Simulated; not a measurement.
## NaF: response to strain

Base system: NaF in the rock salt structure (space group Fm-3m, No. 225).

```
NaF
1.0
    0.00000     2.35059     2.35059
    2.35059     0.00000     2.35059
    2.35059     2.35059     0.00000
Na F
1 1
Direct
  0.00000   0.00000   0.00000
  0.50000   0.50000   0.50000
```

Cartesian axes are those of the cell as printed.

Strains are applied to the cell and any free atomic positions relax.

Computed with PBE (PAW, without spin-orbit coupling).

Notes on the quantities. energy relative to the base: free energy F.

```json
[
 {"uniaxial strain ε_zz (%)": "0", "energy relative to the base (meV/atom)": "0.0"},
 {"uniaxial strain ε_zz (%)": "0.5", "energy relative to the base (meV/atom)": "?"},
 {"uniaxial strain ε_zz (%)": "1", "energy relative to the base (meV/atom)": "0.4"},
 {"uniaxial strain ε_zz (%)": "1.5", "energy relative to the base (meV/atom)": "0.8"},
 {"uniaxial strain ε_zz (%)": "2", "energy relative to the base (meV/atom)": "1.3"},
 {"uniaxial strain ε_zz (%)": "2.5", "energy relative to the base (meV/atom)": "2.0"},
 {"uniaxial strain ε_zz (%)": "3", "energy relative to the base (meV/atom)": "2.9"}
]
```

Q: Fit ΔE = Aε² + Bε³ (ε in %) to the rows shown and predict the withheld row.

A: Least squares on the printed values gives A = 0.358 and B = -0.013 meV/atom (largest residual 0.1 meV/atom); this predicts 0.1 meV/atom, and the run gives 0.1 meV/atom, in agreement.

Stability against distortions was not tested.
